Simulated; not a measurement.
Terminations of the (111) surface of germanium, measured from the surface 'H on every dangling bond'. Atoms come from or go to: B: alpha boron, C: graphite, Cl: ½ Cl2(g), Ge: germanium, H: ½ H2(g), I: ½ I2(g), P: black phosphorus, S: ⅛ S8(g), Si: silicon, Sn: beta tin. ΔE is the energy of forming the row's surface from that one (negative: more stable at these reservoirs); the vacuum level's shift is aligned on the shared bottom. No zero-point or thermal terms. These are constructed structures in small cells; real faces may alloy, dewet or reconstruct in larger ones, and not all known structures of the face are among them. Slabs of about 15 Å with all that they carry, Fermi-Dirac smearing of 0.025 eV. Bottom of the slabs: built like the top, H on every dangling bond, free. Relaxed from the named starts with such symmetry as they have, on meshes of like density; energies extrapolated to zero smearing; no spin-orbit coupling, no U. Spin-polarised runs, if any, are marked in brackets, and their order is one that fits the cell; the others ran without spin. A dash marks a value that is undefined for that row (no clear gap, or no work function of a gapped slab) or was not read reliably on its mesh.

Calculation: PBE (plane waves to 420 eV, PAW).

```csv
surface,atoms added per 1x1,ΔE per 1x1 (eV),shift of the vacuum level (eV),work function (eV)
SH on every dangling bond,+1 S,(withheld),0.70,–
"P on one of 1 surface atoms, no caps","-1 Ge, -1 H, +1 P",0.22,0.94,5.46
"Sn on one of 1 atoms of the third shell, Cl on every dangling bond","+1 Cl, -1 Ge, -1 H, +1 Sn",(withheld),1.53,–
"Sn on one of 1 surface atoms, H on every dangling bond","-1 Ge, +1 Sn",(withheld),0.02,4.10
"Si on all atoms bonded under the surface atoms, no caps [spin, 0.6 μB a cell]","-1 Ge, -1 H, +1 Si",(withheld),0.02,4.39
"B on one of 1 atoms of the third shell, Cl on every dangling bond [spin start, no net moment]","+1 B, +1 Cl, -1 Ge, -1 H",(withheld),1.54,6.30
"Sn on one of 1 atoms under the surface, no caps [spin start, no net moment]","-1 Ge, -1 H, +1 Sn",0.75,0.45,5.07
I on every dangling bond,"-1 H, +1 I",-0.65,0.59,4.82
"Sn on one of 1 atoms under the surface, H on every dangling bond","-1 Ge, +1 Sn",0.34,-0.06,4.04
"Si on all atoms bonded under the surface atoms, H on every dangling bond","-1 Ge, +1 Si",0.06,-0.02,–
"Si on the surface atoms and those under them, H on every dangling bond","-2 Ge, +2 Si",0.00,-0.07,–
"C on one of 1 surface atoms, Cl on every dangling bond","+1 C, +1 Cl, -1 Ge, -1 H",2.33,0.71,5.16
```

Question: Complete the blanks.

Answer: 
- SH on every dangling bond, ΔE per 1x1 (eV): -0.63
- Sn on one of 1 atoms of the third shell, Cl on every dangling bond, ΔE per 1x1 (eV): -1.12
- Sn on one of 1 surface atoms, H on every dangling bond, ΔE per 1x1 (eV): 0.45
- Si on all atoms bonded under the surface atoms, no caps [spin, 0.6 μB a cell], ΔE per 1x1 (eV): 0.80
- B on one of 1 atoms of the third shell, Cl on every dangling bond [spin start, no net moment], ΔE per 1x1 (eV): 0.57
